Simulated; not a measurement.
The starting structures come from a database of crystals and need not be the phases stable at ambient conditions.

By PBEsol, the system below comes out a metal.

Number of open channels of one spin (non-magnetic: the moments of a ferromagnetic start vanished) at the Fermi level over the two-dimensional zone of V₃Ge (Pm-3n, A15 (Cr3Si type), 8 atoms a cell, 13.3 Å³ an atom, -4 GPa at this level), current along the normal of (110), in fractions of the in-plane reciprocal vectors; no spin-orbit coupling.

All values below come from PBEsol (plane waves, PAW).

```
|73652000022200002563|
|95657220122210227565|
|95757663522253667575|
|76556666555556666556|
|76653656666666563566|
|58855756666666575588|
|78866678886888766688|
|58855756666666575588|
|76653656666666563566|
|76556666555556666556|
|95757663522253667575|
|95657220122210227565|
|73652000022200002563|
|72552000022200002552|
```
Scale: ten equal steps from 0 (start of '0') to 8 (end of '9'), in the order '0123456789'; x runs from -0.500 to 0.450, y from -0.500 (bottom) to 0.429 (top).

Task: The cell's area is 31.78 Å². Estimate the mean number of channels and the conductance per area of one spin.

Result: Mean 3.98 channels, 10 % of the zone closed; G/A = 3.874 × 10⁻⁵ S × 3.98 / 31.78 Å² = 0.49 × 10¹⁵ S/m².
